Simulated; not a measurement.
A self-consistent single point of CsAu (Pm-3m, 2 atoms in the cell) with the unnamed code.

Method: LDA (PW92), default PAW files with large cores made with PBE (plane waves; the unnamed code).

```yaml
crystal:
  lattice:
    - [4.25800, 0.00000, 0.00000]
    - [0.00000, 4.25800, 0.00000]
    - [0.00000, 0.00000, 4.25800]
  atoms:
    - { symbol: Au, position: [0.00000, 0.00000, 0.00000] }
    - { symbol: Cs, position: [0.50000, 0.50000, 0.50000] }
```

Reference input (self-consistent single point, DFT, LDA (PW92), plane waves, default PAW files made with PBE): basis.ecutwfc = 420 eV; kpoints.mp_grid.grid = 6 6 6; hamiltonian.xc = lda; hamiltonian.pseudopotentials = {kind: paw} (the program's default PAW files); scf.occupations.method = cold; scf.occupations.width = 0.136 eV. This run's input differs from it in these lines:

Unnamed-code input:
```diff
@@ -8,4 +8,2 @@
     - { symbol: Cs, position_ang: [2.129000, 2.129000, 2.129000] }
-basis:
-  ecutwfc: 420.0
 kpoints:
@@ -14,3 +12,3 @@
   xc: lda
-  pseudopotentials: { kind: paw }
+  pseudopotentials: { kind: paw, core: large }
 scf:
```

The program printed (abridged):

```
SCF iter   1: F=—  HF=-15823.815291 eV  |F-HF|=—  |Δ(HF+E_count)|=         —  Δρ=9.86e-2  dr2=1.36e1  ethr=3.10e-3  ⟨swp⟩=5.8  Hψ=1778  notcnv=0
all-band conjugate gradients solve this SCF's bands
preconditioner: auto → Resta (q_TF=auto, 2.178 Å⁻¹)
SCF iter   2: F=—  HF=-15821.859714 eV  |F-HF|=—  |Δ(HF+E_count)|=    1.96e0  S|Δr|=    0.00e0  Δρ=3.99e-2  dr2=2.62e0  ethr=3.10e-3  ⟨swp⟩=3.0  Hψ=701  notcnv=0
   [... lines left out ...]
SCF iter   6: F=—  HF=-15821.165310 eV  |F-HF|=—  |Δ(HF+E_count)|=   8.37e-5  S|Δr|=   3.26e-7  Δρ=1.25e-4  dr2=2.10e-5  ethr=2.19e-6  ⟨swp⟩=2.1  Hψ=458  notcnv=0
SCF iter   7: F=—  HF=-15821.165317 eV  |F-HF|=—  |Δ(HF+E_count)|=   6.12e-6  S|Δr|=   6.73e-8  Δρ=2.38e-5  dr2=7.28e-7  ethr=1.05e-7  ⟨swp⟩=2.4  Hψ=395  notcnv=0
SCF iter   8: F=-15821.165317 eV  HF=-15821.165317 eV  |F-HF|=4.04e-9  |Δ(HF+E_count)|=   1.19e-7  S|Δr|=   1.30e-8  Δρ=3.16e-6  dr2=7.90e-9  ethr=5.00e-10  ⟨swp⟩=6.9  Hψ=1642  notcnv=0
SCF 1 converged in 8 iterations: F = -15821.165317 eV  dr2 = 7.90e-9
Stability not checked (fill_not_monotonic)
Free energy (F): -15821.165317 eV
F+E_penalty+E_count: -15821.165318 eV  (lagrangian_ev)
Internal energy: -15821.165317 eV  (E = F + TS)
E sigma→0 (E₀):  -15821.165317 eV
Entropy (-TS):   0.000000 eV (0.000 meV/atom)
Fermi energy:    6.172881 eV
--- Forces (eV/Å), atoms counted from 1 ---
  atom   1  Au    -0.00000000     0.00000000     0.00000000
  atom   2  Cs     0.00000000    -0.00000000    -0.00000000
--- Stress (GPa, compression-positive) ---
       -2.168580       0.000000       0.000000
        0.000000      -2.168580       0.000000
        0.000000       0.000000      -2.168580
  P = ⅓ Tr σ = -2.1686 GPa (-21.686 kbar)
  The stress holds the Pulay correction. Without it, at fixed plane waves, as pw.x and ABINIT print it: P = -2.1743 GPa
```

The run converged in 8 iterations. Against the reference run the pressure hardly changes (-2.15 to -2.17 GPa) and the gap on the mesh hardly changes (0.888 to 0.896 eV). The full log also holds: “WARN basis.ecutwfc = 420 eV, the default”.

The starting cell comes from a database of published, mostly measured structures (it also holds non-ambient and calculated ones), without a prior relaxation at this level. Spin-orbit coupling is off. The unnamed code's pressure includes its estimate of the finite-basis (Pulay) stress.
